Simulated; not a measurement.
In a bare MgO wire along [100], square section, 18 atoms a period, the lowest empty band has its minimum at Γ and lies 0.016 eV higher 0.0492 Å⁻¹ away along the axis.

Calculation: PBE (plane waves to 420 eV, PAW). Mesh 1×1×8. No spin polarisation. One-dimensional cell, images about 11 Å apart. An idealised model, cut from the bulk lattice. It keeps the symmetry and period of its start, so it need not be a minimum against all distortions.

Estimate the electron mass along the axis.

For a parabola ΔE = ħ²Δk²/2m, and ħ²/2mₑ = 3.810 eV Å². So m/mₑ = 3.810 × 0.0492²/0.016 = 0.58. The curvature over a step a third as long gives 0.56; the band is close to a parabola here.
